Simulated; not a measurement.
CoSn3: pressure series

Take CoSn$_{3}$ (space group Cmce, No. 64; a = 16.757 Å, b = 6.204 Å, c = 6.208 Å; non-magnetic; a cell from a computed database, its experimental status unchecked) as the base.

Cell and atoms are relaxed at each pressure.

The values are results of PBEsol, scalar-relativistic without spin-orbit coupling, not measurements.

Notes on the quantities. enthalpy: H = E + PV relative to the base's energy.

| change | volume per atom | enthalpy |
|---|---|---|
| base | 20.17 Å³ | – |
| pressure 0.3 GPa | 20.10 Å³ | +0.04 eV/atom |
| pressure 0.7 GPa | 20.01 Å³ | +0.09 eV/atom |
| pressure 1.5 GPa | 19.84 Å³ | +0.19 eV/atom |

Load acts through the strain it causes; cell and atoms are relaxed under it. No phonon test of stability was made. Starting moments died away, wholly or in part, for the base; another magnetic solution may exist. The final runs are not spin-polarised.
